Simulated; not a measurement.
Consider O vacancy in LiTaO3 (R3c), charge state +2. These are PBE, PAW (plane waves to 420 eV) values and carry that method's errors.

Cell of 120 host sites held at the relaxed PBE lattice; the Γ point alone; Fermi-Dirac width 0.01 eV, spin-restricted; finite-size errors left in. Static, classical nuclei. Spin-orbit coupling is left out. The charge state is imposed; whether it is stable for some Fermi level was not computed. Forms of the defect that were not tried may lie lower.

Barriers: single points on a 2×2×2 k-point mesh shifted by half a step along c at the bands' geometries.

Relaxed starting cell (atoms counted from 1):

```yaml
crystal:
  lattice:
    - [10.38265, 0.00000, 0.00000]
    - [-5.19132, 8.99164, 0.00000]
    - [0.00000, 0.00000, 13.92166]
  atoms:
    - { symbol: Li, position: [0.97231, 0.97306, 0.29393] }
    - { symbol: Li, position: [0.99961, 0.50047, 0.28638] }
    - { symbol: Li, position: [0.51271, 0.99214, 0.28495] }
    - { symbol: Li, position: [0.49300, 0.49444, 0.28070] }
    - { symbol: Li, position: [0.34008, 0.16292, 0.10416] }
    - { symbol: Li, position: [0.34625, 0.69104, 0.11608] }
    - { symbol: Li, position: [0.82972, 0.16201, 0.11809] }
    - { symbol: Li, position: [0.82931, 0.66587, 0.11719] }
    - { symbol: Ta, position: [0.35153, 0.16509, 0.34124] }
    - { symbol: Ta, position: [0.33426, 0.66633, 0.33402] }
    - { symbol: Ta, position: [0.83607, 0.16660, 0.33361] }
    - { symbol: Ta, position: [0.83075, 0.66048, 0.33474] }
    - { symbol: Ta, position: [0.16371, 0.36556, 0.14681] }
    - { symbol: Ta, position: [0.16083, 0.83314, 0.16658] }
    - { symbol: Ta, position: [0.66489, 0.33105, 0.16705] }
    - { symbol: Ta, position: [0.66735, 0.83004, 0.16692] }
    - { symbol: O, position: [0.19350, 0.69317, 0.23572] }
    - { symbol: O, position: [0.69156, 0.18567, 0.23530] }
    - { symbol: O, position: [0.68933, 0.68336, 0.23547] }
    - { symbol: O, position: [0.48759, 0.30311, 0.23452] }
    - { symbol: O, position: [0.49303, 0.80467, 0.23339] }
    - { symbol: O, position: [0.99976, 0.30623, 0.23352] }
    - { symbol: O, position: [0.98941, 0.80595, 0.23481] }
    - { symbol: O, position: [0.29886, 0.01657, 0.23297] }
    - { symbol: O, position: [0.30924, 0.49900, 0.23637] }
    - { symbol: O, position: [0.81181, 0.00247, 0.23551] }
    - { symbol: O, position: [0.81102, 0.50213, 0.23566] }
    - { symbol: O, position: [0.03028, 0.17295, 0.07561] }
    - { symbol: O, position: [0.02132, 0.67488, 0.06711] }
    - { symbol: O, position: [0.52845, 0.17422, 0.06681] }
    - { symbol: O, position: [0.52277, 0.67084, 0.06816] }
    - { symbol: O, position: [0.32687, 0.35039, 0.07621] }
    - { symbol: O, position: [0.32806, 0.85956, 0.07042] }
    - { symbol: O, position: [0.83085, 0.35591, 0.07032] }
    - { symbol: O, position: [0.82753, 0.85336, 0.06829] }
    - { symbol: O, position: [0.15435, 0.50082, 0.06685] }
    - { symbol: O, position: [0.14644, 0.97750, 0.06708] }
    - { symbol: O, position: [0.64313, 0.47361, 0.06951] }
    - { symbol: O, position: [0.64566, 0.97395, 0.06905] }
    - { symbol: Li, position: [0.33393, 0.16422, 0.61627] }
    - { symbol: Li, position: [0.33039, 0.66170, 0.61696] }
    - { symbol: Li, position: [0.83446, 0.16593, 0.61632] }
    - { symbol: Li, position: [0.83417, 0.66419, 0.61117] }
    - { symbol: Li, position: [0.16847, 0.33269, 0.44546] }
    - { symbol: Li, position: [0.16704, 0.83197, 0.44832] }
    - { symbol: Li, position: [0.67663, 0.33817, 0.45453] }
    - { symbol: Li, position: [0.66980, 0.83054, 0.44709] }
    - { symbol: Ta, position: [0.16717, 0.33215, 0.66607] }
    - { symbol: Ta, position: [0.16641, 0.83202, 0.66711] }
    - { symbol: Ta, position: [0.66598, 0.33359, 0.66764] }
    - { symbol: Ta, position: [0.66484, 0.83171, 0.66758] }
    - { symbol: Ta, position: [0.00103, 0.99943, 0.50098] }
    - { symbol: Ta, position: [0.00161, 0.49861, 0.50110] }
    - { symbol: Ta, position: [0.50366, 0.99508, 0.50445] }
    - { symbol: Ta, position: [0.49986, 0.49856, 0.50052] }
    - { symbol: O, position: [0.02402, 0.35065, 0.56850] }
    - { symbol: O, position: [0.02789, 0.85237, 0.56629] }
    - { symbol: O, position: [0.52369, 0.35026, 0.56802] }
    - { symbol: O, position: [0.52344, 0.84606, 0.57001] }
    - { symbol: O, position: [0.32724, 0.47270, 0.56732] }
    - { symbol: O, position: [0.33081, 0.97344, 0.56800] }
    - { symbol: O, position: [0.82727, 0.47194, 0.56752] }
    - { symbol: O, position: [0.82909, 0.97297, 0.56817] }
    - { symbol: O, position: [0.14726, 0.16963, 0.56920] }
    - { symbol: O, position: [0.14690, 0.66951, 0.56943] }
    - { symbol: O, position: [0.64763, 0.16736, 0.57160] }
    - { symbol: O, position: [0.64590, 0.66813, 0.56926] }
    - { symbol: O, position: [0.35522, 0.33507, 0.39727] }
    - { symbol: O, position: [0.36292, 0.84164, 0.40025] }
    - { symbol: O, position: [0.86095, 0.33781, 0.40089] }
    - { symbol: O, position: [0.85866, 0.83554, 0.40156] }
    - { symbol: O, position: [0.16488, 0.02471, 0.39796] }
    - { symbol: O, position: [0.16200, 0.52076, 0.40153] }
    - { symbol: O, position: [0.66451, 0.01936, 0.40243] }
    - { symbol: O, position: [0.65979, 0.51544, 0.40258] }
    - { symbol: O, position: [0.49423, 0.14708, 0.40661] }
    - { symbol: O, position: [0.47974, 0.64022, 0.40181] }
    - { symbol: O, position: [0.98292, 0.13933, 0.39925] }
    - { symbol: O, position: [0.97963, 0.63954, 0.40177] }
    - { symbol: Li, position: [0.16425, 0.33145, 0.91016] }
    - { symbol: Li, position: [0.16732, 0.83754, 0.94828] }
    - { symbol: Li, position: [0.65479, 0.32718, 0.94778] }
    - { symbol: Li, position: [0.66561, 0.83297, 0.95003] }
    - { symbol: Li, position: [0.00342, 0.00452, 0.78175] }
    - { symbol: Li, position: [0.00123, 0.50111, 0.77288] }
    - { symbol: Li, position: [0.49987, 0.99996, 0.78175] }
    - { symbol: Li, position: [0.49766, 0.49807, 0.78242] }
    - { symbol: Ta, position: [0.99923, 0.00176, 0.00049] }
    - { symbol: Ta, position: [0.98440, 0.50492, 0.99176] }
    - { symbol: Ta, position: [0.50101, 0.99918, 0.00021] }
    - { symbol: Ta, position: [0.49673, 0.49827, 0.00136] }
    - { symbol: Ta, position: [0.33247, 0.16400, 0.83319] }
    - { symbol: Ta, position: [0.33151, 0.66726, 0.83427] }
    - { symbol: Ta, position: [0.83162, 0.16771, 0.83386] }
    - { symbol: Ta, position: [0.83024, 0.67311, 0.83078] }
    - { symbol: O, position: [0.35696, 0.01909, 0.90224] }
    - { symbol: O, position: [0.35462, 0.51862, 0.90299] }
    - { symbol: O, position: [0.85798, 0.02312, 0.90426] }
    - { symbol: O, position: [0.84975, 0.51743, 0.90120] }
    - { symbol: O, position: [0.15842, 0.13964, 0.90002] }
    - { symbol: O, position: [0.15827, 0.64292, 0.90018] }
    - { symbol: O, position: [0.65962, 0.14193, 0.90109] }
    - { symbol: O, position: [0.65903, 0.63954, 0.90248] }
    - { symbol: O, position: [0.47465, 0.33623, 0.90396] }
    - { symbol: O, position: [0.47888, 0.83757, 0.90307] }
    - { symbol: O, position: [0.97926, 0.33972, 0.90362] }
    - { symbol: O, position: [0.97733, 0.83775, 0.90277] }
    - { symbol: O, position: [0.19170, 0.00448, 0.73417] }
    - { symbol: O, position: [0.19290, 0.50436, 0.73526] }
    - { symbol: O, position: [0.69258, 0.00405, 0.73545] }
    - { symbol: O, position: [0.69077, 0.50538, 0.73464] }
    - { symbol: O, position: [0.49448, 0.18664, 0.73596] }
    - { symbol: O, position: [0.49651, 0.68654, 0.73729] }
    - { symbol: O, position: [0.99631, 0.18879, 0.73724] }
    - { symbol: O, position: [0.99463, 0.68653, 0.73547] }
    - { symbol: O, position: [0.31243, 0.30839, 0.73644] }
    - { symbol: O, position: [0.31403, 0.80779, 0.73505] }
    - { symbol: O, position: [0.81342, 0.30936, 0.73592] }
    - { symbol: O, position: [0.81597, 0.81061, 0.73545] }
```
Cell charge +2.

End state 1 differs by these moves (Å; atoms that move under 0.08 Å are left out):

```csv
atom,element,Δx,Δy,Δz
1,Li,0.21,0.22,-0.18
3,Li,0.11,0.05,0.12
4,Li,0.01,0.22,0.06
5,Li,-0.11,0.12,0.00
6,Li,0.03,-0.22,0.03
8,Li,-0.16,-0.11,-0.02
9,Ta,-0.29,0.18,0.00
13,Ta,0.22,-0.30,0.28
14,Ta,-0.10,-0.33,-0.28
20,O,0.06,-0.20,-0.02
23,O,0.09,0.03,0.02
24,O,-1.93,1.50,0.02
28,O,-0.03,-0.04,-0.08
29,O,-0.12,-0.20,0.00
32,O,-0.04,0.02,-0.13
34,O,-0.01,-0.10,-0.04
36,O,0.02,-0.25,0.05
37,O,0.03,-0.02,0.13
43,Li,0.02,0.03,0.08
44,Li,-0.10,0.04,0.13
46,Li,-0.08,-0.04,-0.09
47,Li,-0.05,0.07,0.00
54,Ta,-0.07,0.05,-0.05
55,Ta,0.00,0.08,0.05
59,O,-0.02,0.08,-0.03
60,O,0.01,0.06,0.06
66,O,-0.05,0.06,-0.07
68,O,-0.09,0.10,0.13
76,O,-0.16,-0.08,-0.12
80,Li,0.10,-0.05,0.52
81,Li,0.03,-0.06,-0.53
89,Ta,0.24,-0.24,0.00
94,Ta,0.00,-0.11,-0.04
95,Ta,0.07,-0.09,0.05
99,O,0.08,-0.03,-0.01
100,O,0.06,-0.02,0.05
106,O,0.07,-0.08,-0.03
```

**Question.** Give the forward and backward barriers to end state 1 at the level PBE, PAW.

**Answer.** forward 0.76 eV, backward 0.76 eV; at the saddle point atom 24 has neighbours Li at 1.94, Li at 2.02; Ta at 1.87 Å. The saddle point's order was not checked.

End state 2 differs by these moves (Å; atoms that move under 0.08 Å are left out):

| atom | element | Δx | Δy | Δz |
|---|---|---|---|---|
| 1 | Li | 0.11 | 0.24 | -0.13 |
| 4 | Li | 0.07 | 0.13 | -0.14 |
| 5 | Li | -0.10 | 0.01 | -0.38 |
| 6 | Li | 0.03 | -0.27 | -0.02 |
| 8 | Li | -0.05 | -0.06 | -0.04 |
| 9 | Ta | -0.04 | -0.32 | -0.39 |
| 13 | Ta | 0.21 | -0.33 | 0.28 |
| 14 | Ta | 0.01 | -0.20 | -0.11 |
| 17 | O | 0.02 | -0.14 | -0.03 |
| 20 | O | 0.03 | 0.05 | 0.12 |
| 23 | O | 0.08 | 0.01 | 0.03 |
| 24 | O | 0.39 | -0.28 | 0.01 |
| 28 | O | -0.03 | -0.06 | -0.06 |
| 29 | O | 0.00 | -0.10 | 0.01 |
| 30 | O | -0.04 | -0.06 | 0.04 |
| 32 | O | -0.02 | 0.00 | -0.13 |
| 33 | O | 0.03 | -0.11 | -0.05 |
| 36 | O | 0.05 | -0.27 | 0.04 |
| 43 | Li | 0.06 | 0.05 | 0.14 |
| 44 | Li | -0.30 | -0.02 | 0.21 |
| 46 | Li | -0.14 | -0.07 | -0.10 |
| 47 | Li | -0.01 | 0.20 | 0.06 |
| 51 | Ta | 0.01 | 0.08 | 0.05 |
| 54 | Ta | -0.05 | 0.04 | -0.05 |
| 55 | Ta | 0.09 | 0.18 | 0.10 |
| 59 | O | 0.03 | 0.06 | -0.04 |
| 67 | O | 0.10 | 0.10 | 0.06 |
| 68 | O | -0.89 | -1.31 | -2.16 |
| 69 | O | 0.02 | -0.09 | 0.03 |
| 76 | O | -0.16 | -0.05 | -0.05 |
| 77 | O | -0.01 | -0.24 | -0.03 |
| 80 | Li | 0.06 | -0.01 | 0.53 |
| 81 | Li | 0.04 | -0.05 | -0.12 |
| 82 | Li | 0.08 | 0.04 | 0.02 |
| 89 | Ta | 0.21 | -0.14 | 0.08 |
| 95 | Ta | 0.07 | -0.08 | 0.05 |
| 99 | O | 0.08 | 0.00 | 0.00 |

**Question.** What forward and backward barriers to end state 2 does PBE, PAW give?

**Answer.** forward 0.82 eV, backward 0.82 eV; at the saddle point atom 68 has neighbours Li at 1.95, Li at 2.26; Ta at 1.87 Å. The saddle point's order was not checked.

End state 3 differs by these moves (Å; atoms that move under 0.08 Å are left out):

| atom | element | Δx | Δy | Δz |
|---|---|---|---|---|
| 1 | Li | 0.14 | 0.23 | -0.11 |
| 2 | Li | 0.07 | -0.02 | -0.08 |
| 3 | Li | -0.20 | 0.25 | 0.00 |
| 4 | Li | 0.32 | 0.04 | 0.18 |
| 5 | Li | -0.05 | 0.04 | 0.19 |
| 6 | Li | -0.03 | -0.13 | -0.17 |
| 7 | Li | -0.19 | -0.07 | -0.03 |
| 9 | Ta | -0.22 | 0.03 | -0.11 |
| 10 | Ta | -0.10 | 0.18 | 0.10 |
| 12 | Ta | 0.03 | 0.08 | 0.00 |
| 13 | Ta | 0.04 | -0.61 | 0.00 |
| 17 | O | 0.07 | -0.08 | -0.02 |
| 20 | O | 0.07 | 0.05 | 0.01 |
| 21 | O | 0.01 | -0.21 | -0.01 |
| 24 | O | 0.21 | -0.10 | 0.03 |
| 25 | O | 0.38 | -2.75 | -0.04 |
| 28 | O | -0.23 | -0.18 | -0.12 |
| 29 | O | 0.08 | -0.05 | 0.03 |
| 36 | O | 0.07 | -0.22 | 0.13 |
| 45 | Li | -0.09 | 0.05 | 0.09 |
| 46 | Li | -0.09 | 0.00 | -0.10 |
| 54 | Ta | -0.06 | 0.12 | 0.00 |
| 59 | O | -0.03 | 0.10 | -0.03 |
| 66 | O | 0.01 | 0.08 | -0.02 |
| 69 | O | -0.14 | 0.04 | 0.09 |
| 74 | O | -0.08 | 0.01 | -0.03 |
| 76 | O | -0.14 | -0.02 | -0.06 |
| 81 | Li | 0.10 | -0.09 | -0.01 |
| 82 | Li | 0.09 | 0.04 | 0.03 |
| 84 | Li | -0.03 | -0.05 | -0.12 |
| 85 | Li | 0.01 | -0.02 | 0.13 |
| 88 | Ta | 0.07 | -0.21 | -0.12 |
| 89 | Ta | 0.21 | -0.06 | 0.13 |
| 95 | Ta | 0.04 | -0.15 | 0.00 |
| 98 | O | 0.03 | -0.08 | -0.06 |
| 99 | O | 0.10 | 0.01 | 0.02 |
| 101 | O | 0.08 | -0.05 | 0.05 |
| 107 | O | 0.08 | -0.05 | -0.02 |

**Question.** What forward and backward barriers to end state 3 does PBE, PAW give?

**Answer.** forward 0.80 eV, backward 0.80 eV; at the saddle point atom 25 has neighbours Li at 2.03, Li at 2.16; Ta at 1.85 Å. The saddle point's order was not checked.

End state 4 differs by these moves (Å; atoms that move under 0.08 Å are left out):

```csv
atom,element,Δx,Δy,Δz
1,Li,0.14,0.23,-0.17
2,Li,-0.07,0.04,0.02
3,Li,-0.22,0.04,-0.06
5,Li,0.06,-0.21,0.32
6,Li,0.03,-0.27,-0.03
7,Li,-0.16,-0.03,0.00
9,Ta,-0.21,0.01,-0.10
11,Ta,-0.09,-0.05,0.06
13,Ta,0.00,-0.31,0.39
17,O,0.01,-0.10,0.00
22,O,-0.18,0.07,0.09
24,O,0.19,-0.13,0.03
25,O,0.03,0.02,-0.08
28,O,0.16,0.09,-0.13
29,O,0.06,-0.06,0.03
32,O,-0.56,-1.43,2.16
33,O,0.04,-0.09,-0.02
36,O,0.10,-0.28,0.01
43,Li,-0.03,0.03,-0.07
46,Li,-0.10,-0.05,-0.07
49,Ta,0.06,0.07,-0.04
69,O,-0.04,-0.06,0.03
70,O,-0.06,-0.04,0.06
74,O,-0.06,-0.06,0.01
76,O,-0.14,-0.07,-0.07
78,O,-0.08,0.00,0.03
80,Li,-0.08,-0.02,0.38
82,Li,0.10,0.01,0.05
83,Li,0.00,0.22,-0.01
85,Li,0.08,-0.07,0.11
87,Li,0.03,0.00,-0.54
89,Ta,0.19,-0.07,0.12
91,Ta,0.22,0.30,-0.30
95,Ta,0.25,-0.02,-0.08
97,O,0.03,-0.02,0.09
99,O,0.06,0.04,0.03
101,O,0.07,-0.03,0.04
103,O,0.07,0.25,-0.03
107,O,0.08,0.03,-0.03
115,O,0.08,-0.02,-0.01
```

**Question.** Give the forward and backward barriers to end state 4 at the level PBE, PAW.

**Answer.** forward 0.94 eV, backward 0.94 eV; at the saddle point atom 32 has neighbours Li at 1.82; Ta at 1.82 Å. The saddle point's order was not checked.

End state 5 differs by these moves (Å; atoms that move under 0.08 Å are left out):

```csv
atom,element,Δx,Δy,Δz
1,Li,0.21,0.17,-0.32
3,Li,-0.38,-0.05,-0.03
4,Li,0.01,0.08,0.04
5,Li,-0.15,0.02,0.15
6,Li,-0.03,-0.22,0.01
7,Li,0.00,0.06,-0.57
8,Li,0.02,0.11,-0.04
9,Ta,-0.24,0.06,-0.11
11,Ta,-0.40,0.02,-0.28
13,Ta,0.16,-0.29,0.28
15,Ta,-0.14,0.15,-0.12
18,O,-0.25,-0.07,-0.02
22,O,-0.06,-0.04,0.12
24,O,0.13,-0.11,0.06
26,O,0.01,0.03,0.10
28,O,-0.06,0.01,-0.12
32,O,-0.02,0.04,-0.09
36,O,0.00,-0.24,0.06
38,O,0.00,0.08,-0.02
43,Li,-0.04,-0.07,0.14
44,Li,0.10,0.25,0.21
45,Li,0.12,-0.11,0.05
46,Li,-0.10,-0.05,-0.02
47,Li,-0.04,0.08,0.00
49,Ta,0.05,-0.03,0.06
52,Ta,0.08,-0.17,0.10
54,Ta,-0.07,0.03,-0.05
57,O,-0.03,-0.13,0.10
64,O,-0.07,-0.02,-0.06
68,O,-0.01,0.07,0.06
71,O,-0.02,0.08,0.00
72,O,-0.22,0.08,0.02
76,O,-0.19,-0.07,-0.06
78,O,1.88,0.42,-2.30
80,Li,-0.03,-0.02,0.53
82,Li,0.07,0.04,-0.11
85,Li,-0.01,-0.03,0.14
89,Ta,0.15,-0.04,0.12
91,Ta,-0.07,0.04,-0.05
95,Ta,0.04,-0.06,0.05
```

**Question.** Predict the forward and backward barriers to end state 5 from PBE, PAW.

**Answer.** forward 1.78 eV, backward 1.78 eV; at the saddle point atom 78 has neighbours Li at 2.01, Li at 2.13; O at 2.46; Ta at 2.03, Ta at 2.33 Å. The saddle point's order was not checked.
